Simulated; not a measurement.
Consider BAs in the zinc blende structure (space group F-43m, No. 216; a = 4.809 Å).

Calculations: PBE (plane waves to 420 eV, PAW, without spin-orbit coupling).

One change was made to it. Results:

```json
[
 {"quantity": "lattice parameter a", "base": "4.809 Å", "after": "4.548 Å"},
 {"quantity": "band gap", "base": "1.21 eV", "after": "1.25 eV"}
]
```

Which change produced these results?
A. B → Li
B. B → Be
C. As → Ga
D. As → P

D, As → P. For comparison, the band gap in the other runs: B → Be gives zero; B → Li gives zero; As → Ga gives zero.

Whether these cells are dynamically stable was not tested. As relaxed here, BeAs, LiAs and GaB are hypothetical phases, not in the database extracts checked. All final runs are without spin polarisation. An odd electron count without spin: BeAs.

The program is a first-principles code.
